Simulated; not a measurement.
Consider Re-vacancy pair (Re on one host W site, one W site vacant) in bcc W, neutral cell. The step: direct exchange of Re with the vacancy (Re-vacancy distance between ideal sites 2.76 Å throughout); the atom moves 2.75 Å along (0.50, 0.50, 0.50) of the unit cell; the moving atom starts with neighbours 3 W at 2.73, 4 W at 2.75, W at 3.15, 2 W at 3.16, 2 W at 3.18, W at 3.22 Å and ends with 3 W at 2.73, 4 W at 2.75, W at 3.15, 2 W at 3.16, 2 W at 3.18, W at 3.22 Å. DFT values are from the program (plane-wave PAW, 420 eV unless said) in a cell of 36 host sites, spin-restricted, static, with no finite-size correction. Forms of the defect that were not tried may lie lower. For the PBE band: the saddle point's order was not checked, and it lies on a symmetry element of the cell, where a band can be held.

```tsv
Level	Forward barrier (eV)	Cost of the band or of the saddle's single point
CHGNet universal potential (has no charge state), its own band	0.79	-
PBE, a 2×2×3 k-point mesh shifted by half a step, band relaxed	1.60	roughly 90 core-minutes
PBE, a 3×3×5 k-point mesh shifted by half a step, same geometries	1.75	around 9 core-minutes (rough)
r2SCAN at 500 eV, a 2×2×3 k-point mesh shifted by half a step, same geometries	[?]	roughly 6 core-minutes
```

Problem. What belongs in the gaps?

Solution. 
- r2SCAN at 500 eV, a 2×2×3 k-point mesh shifted by half a step, same geometries, Forward barrier (eV): 1.83

The program is a code for electronic structure.
